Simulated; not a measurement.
# Fault energy along a straight shift: fcc Al, (100) plane

A periodic column of 6 atoms of fcc Al, 12.1 Å high, is shifted on one (100) plane along ½⟨110⟩ by a part s of the full lattice translation (2.86 Å), which needn't be a system on which this crystal slips. Atoms relax along the normal alone. The height of the cell is held, which stores elastic energy in the column and can raise γ by a tenth or more near the midpoint. γ counts from the perfect crystal, is rounded to 10 mJ/m² and is symmetric about s = 0.5. Two Fourier terms, γ = A·sin²(πs) + B·sin²(2πs), make γ/x = (A + 4B) - 4B·x a line in x = sin²(πs), since sin²(2πs) = 4x(1 - x). Computed with PBE (plane waves to 420 eV, PAW). All rows share a 14×14×4 k mesh and Fermi-Dirac smearing of 0.1 eV (energies taken to zero smearing), without spin polarisation or spin-orbit coupling. Tilting the cell moves the k points along the normal.

| s | x | γ/x (J/m²) | γ (mJ/m²) |
|---|---|---|---|
| 0.10 | 0.095 | 0.74 | 70 |
| 0.16 | 0.232 | 0.65 | 150 |
| 0.22 | 0.406 | 0.57 | 230 |
| 0.28 | 0.594 | 0.51 | 300 |
| 0.34 | 0.768 | 0.46 | 350 |
| 0.50 | 1.000 | ? | ? |

The 5 complete rows are fitted with a straight line, γ/x against x. With u = x - 0.42, the rows have u = -0.32500, -0.18800, -0.01400, 0.17400, 0.34800. Means: u -0.0010000, γ/x 0.586. About the means, the sum of products is -0.11893 and the sum of squares of u is 0.29254; the slope is their ratio. Least squares gives γ/x = 0.586 - 0.407·u. Residuals (row less fit): 0.022, -0.013, -0.022, -0.005, 0.016; standard error 0.021 (degrees of freedom: 3). The slope is -4B, so B = 0.10 J/m².

Predict the withheld γ/x at x = 1.000 from the fit, and compare with the calculation.

u = 0.58000, so γ/x = 0.586 - 0.407 × 0.58000 = 0.350 J/m². The calculation gives 0.40 J/m², 0.050 J/m² above the prediction (14.7 % of the range of γ/x in the table). The row lies outside the fitted rows, so this is an extrapolation.

A run at s = 0.41 isn't shown. The withheld row is the midpoint of the path, where γ/x = γ = A; a path off this straight line can cost less. Only series are tabulated that rise all the way to the midpoint and whose fitted rows scatter about the line by under 15 % of the table's range (standard error). Where residuals curve, a third Fourier term may be missing.

Each row is one calculation, so residuals can be the form's limits or numerical noise.
